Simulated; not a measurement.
## (Al,Si)(N,C): AlCNSi

A 32-atom cell of (Al,Si)(N,C) started in the wurtzite structure, site fractions Al 0.500, Si 0.500, N 0.500, C 0.500, short-range order -0.33 among the nearest mixed sites of the first mixed sublattice (0 is random, a negative value favours unlike neighbours), space group P1 at the end.

The mixing enthalpy is taken against the end members in the wurtzite type (which need not be the stable form of CSi), relaxed in the same cell and mesh.

These are PBE (plane waves to 420 eV, PAW) values and carry that method's errors. Scalar-relativistic, without spin–orbit coupling; PBE gaps are too small against experiment. Its k-point mesh 4×4×2, Fermi–Dirac width 0.01 eV.

| Property | Value |
|---|---|
| volume per atom | 10.63 Å³ |
| C–Si bonds (within 1.22 times the sum of covalent radii) | 1.837 Å on average, from 1.815 to 1.865 (16) |
| N–Si bonds (within 1.22 times the sum of covalent radii) | 1.870 Å on average, from 1.824 to 1.903 (16) |
| Al–C bonds (within 1.22 times the sum of covalent radii) | 1.946 Å on average, from 1.921 to 1.988 (16) |
| Al–N bonds (within 1.22 times the sum of covalent radii) | 1.972 Å on average, from 1.938 to 2.029 (16) |
| mixing enthalpy per site of the first mixed sublattice | 350 meV |
| departure of the mean lattice parameter from Vegard's line | +0.2 % |
| PBE gap over the mesh and listed points off it | 1.94 eV |

```xyz
32
Lattice="6.1831 -0.0149 0.0059 -3.1046 5.4354 -0.0062 0.0097 -0.0060 10.1389" Properties=species:S:1:pos:R:3 pbc="T T T"
Si    -0.0072     1.8594     0.0033
Si     0.0072     1.8508     5.0679
Al    -1.5554     4.5043    -0.0093
Al    -1.5587     4.4946     5.0740
Si     3.0897     1.8529     0.0091
Si     3.0678     1.8110     5.0791
Al     1.5394     4.4977    -0.0242
Al     1.5322     4.5085     5.0563
Al     1.5267     0.8969     2.5655
Al     1.5677     0.9308     7.5415
Si    -0.0146     3.5349     2.5482
Si     0.0306     3.6310     7.6016
Al     4.6443     0.9090     2.5412
Al     4.6370     0.9267     7.6027
Si     3.0865     3.5328     2.5107
Si     3.0825     3.5916     7.6359
C      0.0014     1.8573     1.8243
N     -0.0097     1.9122     6.9237
N     -1.5665     4.4504     1.9745
N     -1.5434     4.4639     7.0398
C      3.0821     1.8334     1.8533
C      3.1264     1.9132     6.9091
N      1.5501     4.4572     2.0043
C      1.5764     4.4958     7.0162
C      1.5180     0.9321     4.5531
N      1.5432     0.9392     9.5340
C     -0.0235     3.5433     4.3829
C     -0.0064     3.5365     9.4392
N      4.6410     0.9716     4.5090
N      4.6476     0.9420     9.5777
N      3.0882     3.5214     4.3349
C      3.1004     3.5350     9.4811
```
